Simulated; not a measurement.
Al (fcc), Σ9 (221) [1-10] symmetric tilt. One Na atom replaces one Al atom in a bicrystal of 28 atoms (one solute to 25 Å² of one boundary, a high coverage); atoms relaxed, cell held. Energies count from the site farthest from both boundaries, which lies only 4.7 Å away; negative means that the solute is drawn to the site. The cell is neutral. k-points: Γ-centred 4×11×2 mesh; occupations: Fermi-Dirac, 0.10 eV; spin polarisation not allowed. No spin-orbit coupling.

Sites tried, by distance from the nearest boundary plane (Å): 0.64, 0.64, 1.03, 1.96.

Task: Does Na segregate by PBE run with an electronic-structure code, and with what energy at each site?

Result: 0.64 Å: 0.13 eV; 0.64 Å: 0.13 eV; 1.03 Å: -0.23 eV; 1.96 Å: 0.13 eV. The most favoured site tried binds it by 0.23 eV.
